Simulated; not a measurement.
Fluorite LaH₂, treated with PBE-D3(BJ) (PAW).

Numerical settings: plane-wave cutoff 520 eV, 18×18×18 k mesh, Fermi–Dirac smearing 0.05 eV, scalar-relativistic PAW data made under PBE.

Computed at the level's own relaxed cell.

**Question.** Estimate the lattice parameter a that the calculation returns.

**Answer.** 
lattice parameter a: 5.601 Å

Note: the relaxation could not lower the start's symmetry, so the cell can be a saddle point above a distorted one.

Spin–orbit coupling is not included.

The computed numbers hold no vibrational or temperature effects.

The program is a code for electronic structure.
